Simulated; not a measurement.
A bare Ru wire along [11-20], 33 atoms a period, stretched and compressed along its axis from its relaxed period of 2.679 Å, atoms relaxed at each length.

Computed with PBE (plane waves to 420 eV, PAW). Mesh 1×1×24. No spin polarisation, so a magnetic state wasn't tested. One-dimensional cell, images about 11 Å apart. An idealised model, cut from the bulk lattice. Symmetry and one short period hold its shape; lower forms weren't sought. Buckling under compression is shut out by symmetry and the short period. Energies are free energies at a Fermi–Dirac width of 0.05 eV, from the unstrained cell.

```
strain (%)  energy (meV a period)  axial force (nN)
----------  ---------------------  ----------------
-3.0                         +620            -26.32
-1.5                         +146            -12.00
0.0                             0             +0.02
+1.5                         +133            +10.37
+3.0                         +508            +19.35
+6.0                        +1851            +33.33
```

The slope of the force at zero strain is 750 nN.
